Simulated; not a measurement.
## Pulling apart fcc Pb on a (110) plane

A periodic column of 7 atoms of fcc Pb on a (110) plane, 12.5 Å high with a cross-section of 17.95 Å², is opened rigidly by δ between two planes (Pb and Pb) that lie 1.78 Å apart in the crystal; no atom relaxes. E is the energy per area over the closed crystal. It reaches 0.80 J/m² at δ = 3.5 Å and 0.821 J/m² at 7 Å, which is taken as W, the work of separation into unrelaxed faces. Rose's binding relation, made for metals, has E = W·[1 - (1 + t)·exp(-t)] with t = δ/λ, so each row gives a t, and t should be a line through zero in δ. At large t a small error in W moves t much: 1 % in W is about 0.05 at t = 3. The numbers are results of PBE (plane waves to 420 eV, PAW), not measurements. All rows share a 12×8×4 k mesh and Fermi-Dirac smearing of 0.1 eV (energies taken to zero smearing), without spin polarisation or spin-orbit coupling.

| δ (Å) | t | E (J/m²) |
|---|---|---|
| 0.30 | 0.44 | 0.059 |
| 0.45 | 0.64 | 0.112 |
| 0.60 | 0.85 | 0.172 |
| 0.80 | 1.12 | 0.253 |
| 1.00 | 1.40 | 0.334 |
| 1.70 | ? | ? |

Fit t of the 5 rows that show it with a straight line. With u = δ - 0.63, the rows have u = -0.33000, -0.18000, -0.03000, 0.17000, 0.37000. Means: u 0, t 0.890. About the means, the sum of products is 0.42250 and the sum of squares of u is 0.30800; the slope is their ratio. Least squares gives t = 0.890 + 1.372·u. Residuals (row less fit): 0.003, -0.003, 0.001, -0.003, 0.002; standard error 0.003 (degrees of freedom: 3). The slope gives λ = 0.73 Å, and the line's value at δ = 0 is 0.03, where the relation has zero. The relation's largest opening stress is W/(e·λ) = 0.821/(2.718 × 0.73) × 10 = 4 GPa; the steepest step between computed openings has 4 GPa.

Question: Predict the withheld t at δ = 1.70 from the fit, and compare with the calculation.

Answer: u = 1.07000, so t = 0.890 + 1.372 × 1.07000 = 2.358. The calculation gives 2.44, 0.082 above the prediction (4.1 % of the range of t in the table). The row lies outside the fitted rows, so this is an extrapolation.

 Openings of 0.15, 1.3, 2.2 and 2.8 Å were run too and aren't shown. Only series are tabulated where E rises all the way to W of 0.6 J/m² or more and the shown t lie near a line through zero, so the table doesn't show how often the relation holds.

In energy, the predicted t means E = 0.821 × [1 - (1 + 2.36)·exp(-2.36)] = 0.56 J/m², against 0.57 J/m² from the run.

Each row is one calculation, so residuals can be the form's limits or numerical noise.
